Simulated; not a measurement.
Consider Zr in the hcp (Mg type) structure (space group P6_3/mmc, No. 194; a = 3.231 Å, c = 5.179 Å; relaxed with 0.1 eV smearing). Axes: x lies along a and z along c of the hexagonal cell.

The values are results of PBE, scalar-relativistic without spin-orbit coupling, earlier PAW set, not measurements.

For the base:

```
Quantity                          Value
-----------------------------  --------
Shortest interatomic distance  319.1 pm
```

Modification: uniaxial strain ε_xx = +3.56 %, all other strain components held at zero, atoms relaxed at fixed cell.

What happens to the stress?

The stress (xx, yy, zz, yz, xz, xy; compression positive) amounts to (-4.3, -2.5, -2.3, 0.0, 0.0, 0.0) GPa.

Predict the new shortest interatomic distance.

The shortest interatomic distance rises by 1.0 pm (319.1 pm → 320.1 pm).

Stability against distortions was not tested. The final runs are not spin-polarised.
